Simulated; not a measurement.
System: Zn vacancy in ZnF2 (P4_2/mnm) (charge state -2). Calculation: PBE, PAW (plane waves to 420 eV).

Settings: 72 host sites, the relaxed PBE lattice, the Γ point alone, smearing 0.01 eV, spin-restricted, no image-charge correction. Static, classical nuclei. The charge state is imposed; whether it is stable for some Fermi level was not computed. Forms of the defect that were not tried may lie lower.

One image of a converged migration path:

```
Zn23F48
1.0
    9.59942     0.00000     0.00000
    0.00000     9.59942     0.00000
    0.00000     0.00000     9.52692
Zn F
23 48
Direct
  0.25629   0.24344   0.48201
  0.24611   0.25364   0.81351
  0.25435   0.75386   0.16557
  0.24916   0.74904   0.50208
  0.25302   0.75507   0.83849
  0.74537   0.24503   0.16571
  0.75088   0.25057   0.50222
  0.74477   0.24684   0.83846
  0.75078   0.74848   0.16851
  0.75199   0.74777   0.50063
  0.74710   0.75213   0.83312
  0.99655   0.99804   0.99834
  0.00102   0.00071   0.33224
  0.99942   0.99899   0.66478
  0.00047   0.49908   0.99986
  0.00708   0.49251   0.32696
  0.99840   0.50141   0.66309
  0.27989   0.21857   0.13318
  0.51264   0.98698   0.34147
  0.49551   0.00423   0.68838
  0.50112   0.50247   0.99840
  0.49891   0.49865   0.33235
  0.50062   0.50032   0.66470
  0.34536   0.35348   0.98860
  0.34964   0.34969   0.32500
  0.34567   0.35362   0.65036
  0.33545   0.84491   0.00242
  0.34734   0.84259   0.33966
  0.34292   0.84869   0.66866
  0.85111   0.35192   0.99849
  0.84787   0.34598   0.33070
  0.84778   0.34716   0.66792
  0.85194   0.84354   0.99942
  0.85674   0.84378   0.33951
  0.85682   0.84055   0.66440
  0.14579   0.15359   0.98836
  0.15163   0.14900   0.32385
  0.14648   0.15376   0.65024
  0.14788   0.64829   0.99839
  0.15397   0.65157   0.33081
  0.15274   0.65173   0.66778
  0.65543   0.16359   0.00216
  0.65858   0.15126   0.34021
  0.65133   0.15644   0.66871
  0.65604   0.64695   0.99939
  0.65614   0.64245   0.33970
  0.65932   0.64247   0.66434
  0.41145   0.09255   0.19809
  0.40636   0.09355   0.50785
  0.38792   0.11167   0.82716
  0.40474   0.59861   0.16531
  0.40471   0.60055   0.50006
  0.40290   0.59836   0.83052
  0.90129   0.09508   0.16542
  0.90014   0.09549   0.49998
  0.90143   0.09670   0.83039
  0.90077   0.59910   0.16890
  0.90627   0.59366   0.49557
  0.90187   0.59787   0.83160
  0.09876   0.40065   0.16069
  0.09937   0.39961   0.49622
  0.09752   0.40187   0.82507
  0.09597   0.90264   0.16533
  0.09836   0.90122   0.49928
  0.09457   0.90300   0.83103
  0.59660   0.40317   0.16550
  0.59825   0.40097   0.49940
  0.59615   0.40472   0.83105
  0.61052   0.88794   0.19169
  0.60204   0.89729   0.51203
  0.60489   0.89413   0.81943
```
Cell charge -2.

Which atoms (counted from 1) feel the largest forces?


```csv
atom,element,Fx,Fy,Fz (eV/Å)
18,Zn,-0.46,0.47,0.69
50,F,0.04,-0.04,-0.17
48,F,-0.02,0.00,-0.16
2,Zn,0.06,-0.06,0.13
25,F,-0.05,-0.07,-0.09
37,F,0.06,0.06,-0.09
19,Zn,-0.06,0.06,-0.06
60,F,0.07,-0.07,0.02
```
